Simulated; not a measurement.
hcp Ti (0 0 1) on silicon (1 1 1), half a monolayer of Se at both interfaces (film strained to the substrate, started from cuts of the bulks and a machine-learned relaxation; slabs Si40 and Ti28Se4, which can lie off the formulas)

A periodic stack without vacuum, hcp Ti (0 0 1) on silicon (1 1 1), half a monolayer of Se at both interfaces (film strained to the substrate, started from cuts of the bulks and a machine-learned relaxation; slabs Si40 and Ti28Se4, which can lie off the formulas): substrate slab Si40, film Ti28Se4, surface cells [[0, -2], [2, -2]] and [[-3, -1], [-2, -3]], film strained by -0.5 and -0.5 %, outermost planes Si/Si and Ti/Ti as cut, which need not be the usual terminations and can put a slab off its formula.

The start was prepared with a machine-learned potential, and the result is one local minimum, with the in-plane cell held and forces under 0.04 eV/Å; the film can end far from its bulk form.

Level of theory: PBE (plane waves to 420 eV, PAW). Scalar-relativistic, without spin–orbit coupling; the runs are not spin-polarised; PBE gaps are too small against experiment. Its k-point mesh 4×4×1, Fermi–Dirac width 0.05 eV.

The interface area is 51.8 Å², the period is 26.04 Å and the heights between the nearest atoms of the two slabs at the two interfaces comes out as 0.13 and 0.18 Å. The Si–Ti contacts across the interfaces within 1.22 times the sum of covalent radii is 25, mean 2.75 Å and the Se–Si contacts across the interfaces within 1.22 times the sum of covalent radii is 2, mean 2.73 Å.

```yaml
crystal:
  lattice:
    - [7.73501, -0.00006, -0.12713]
    - [3.86823, 6.69938, -0.04158]
    - [-1.09063, 1.19981, 26.06412]
  atoms:
    - { symbol: Si, position: [0.25483, 0.06404, 0.00281] }
    - { symbol: Si, position: [0.90945, 0.09783, 0.99769] }
    - { symbol: Si, position: [0.20329, 0.75583, 0.00023] }
    - { symbol: Si, position: [0.55998, 0.73931, 0.99742] }
    - { symbol: Si, position: [0.25997, 0.14394, 0.09029] }
    - { symbol: Si, position: [0.78366, 0.13676, 0.08323] }
    - { symbol: Si, position: [0.24872, 0.64905, 0.08810] }
    - { symbol: Si, position: [0.72011, 0.65990, 0.08468] }
    - { symbol: Si, position: [0.91926, 0.80370, 0.11451] }
    - { symbol: Si, position: [0.41603, 0.81116, 0.12427] }
    - { symbol: Si, position: [0.92843, 0.31849, 0.11690] }
    - { symbol: Si, position: [0.44776, 0.30232, 0.11146] }
    - { symbol: Si, position: [0.94842, 0.79058, 0.20565] }
    - { symbol: Si, position: [0.45129, 0.79106, 0.21369] }
    - { symbol: Si, position: [0.95258, 0.29567, 0.20850] }
    - { symbol: Si, position: [0.45778, 0.29125, 0.20401] }
    - { symbol: Si, position: [0.62889, 0.44869, 0.23992] }
    - { symbol: Si, position: [0.13414, 0.45308, 0.23624] }
    - { symbol: Si, position: [0.62875, 0.95649, 0.23812] }
    - { symbol: Si, position: [0.11990, 0.95376, 0.23834] }
    - { symbol: Si, position: [0.65365, 0.43203, 0.33098] }
    - { symbol: Si, position: [0.15834, 0.43688, 0.32721] }
    - { symbol: Si, position: [0.65730, 0.93927, 0.32890] }
    - { symbol: Si, position: [0.14923, 0.93370, 0.32949] }
    - { symbol: Si, position: [0.32723, 0.09632, 0.35486] }
    - { symbol: Si, position: [0.83267, 0.09596, 0.36403] }
    - { symbol: Si, position: [0.32968, 0.59609, 0.36289] }
    - { symbol: Si, position: [0.83072, 0.59680, 0.35536] }
    - { symbol: Si, position: [0.35315, 0.08102, 0.44434] }
    - { symbol: Si, position: [0.86349, 0.07789, 0.45622] }
    - { symbol: Si, position: [0.35660, 0.57544, 0.45592] }
    - { symbol: Si, position: [0.85504, 0.58263, 0.44512] }
    - { symbol: Si, position: [0.02459, 0.73524, 0.48368] }
    - { symbol: Si, position: [0.53461, 0.74693, 0.47773] }
    - { symbol: Si, position: [0.03930, 0.25113, 0.48041] }
    - { symbol: Si, position: [0.53147, 0.22773, 0.48073] }
    - { symbol: Si, position: [0.98906, 0.67393, 0.57158] }
    - { symbol: Si, position: [0.62595, 0.77004, 0.56530] }
    - { symbol: Si, position: [0.13335, 0.29401, 0.56688] }
    - { symbol: Si, position: [0.51341, 0.13608, 0.56705] }
    - { symbol: Ti, position: [0.08318, 0.78006, 0.65906] }
    - { symbol: Ti, position: [0.66777, 0.90904, 0.65024] }
    - { symbol: Ti, position: [0.90380, 0.49023, 0.64152] }
    - { symbol: Ti, position: [0.48407, 0.66726, 0.64963] }
    - { symbol: Ti, position: [0.77769, 0.18986, 0.65125] }
    - { symbol: Ti, position: [0.33643, 0.37973, 0.63848] }
    - { symbol: Ti, position: [0.20821, 0.09400, 0.65571] }
    - { symbol: Ti, position: [0.85055, 0.95969, 0.74133] }
    - { symbol: Ti, position: [0.44434, 0.10359, 0.73716] }
    - { symbol: Ti, position: [0.71914, 0.67406, 0.73817] }
    - { symbol: Ti, position: [0.29123, 0.83002, 0.74103] }
    - { symbol: Ti, position: [0.54302, 0.40847, 0.73240] }
    - { symbol: Ti, position: [0.13769, 0.50269, 0.73307] }
    - { symbol: Ti, position: [0.97669, 0.25451, 0.73654] }
    - { symbol: Ti, position: [0.12280, 0.74217, 0.82509] }
    - { symbol: Ti, position: [0.68092, 0.89902, 0.83172] }
    - { symbol: Ti, position: [0.97655, 0.46794, 0.82779] }
    - { symbol: Ti, position: [0.55228, 0.59550, 0.82725] }
    - { symbol: Ti, position: [0.84735, 0.17301, 0.82991] }
    - { symbol: Ti, position: [0.42068, 0.30937, 0.82898] }
    - { symbol: Ti, position: [0.26748, 0.05033, 0.83120] }
    - { symbol: Ti, position: [0.92315, 0.89526, 0.91735] }
    - { symbol: Ti, position: [0.47361, 0.06480, 0.92555] }
    - { symbol: Ti, position: [0.74203, 0.64207, 0.91123] }
    - { symbol: Ti, position: [0.33378, 0.78582, 0.91309] }
    - { symbol: Ti, position: [0.64659, 0.32762, 0.91668] }
    - { symbol: Ti, position: [0.20635, 0.49364, 0.91374] }
    - { symbol: Ti, position: [0.04158, 0.23479, 0.91898] }
    - { symbol: Se, position: [0.18186, 0.90711, 0.58124] }
    - { symbol: Se, position: [0.62611, 0.42929, 0.57640] }
    - { symbol: Se, position: [0.46856, 0.30683, 0.99043] }
    - { symbol: Se, position: [0.98299, 0.53964, 0.98623] }
```
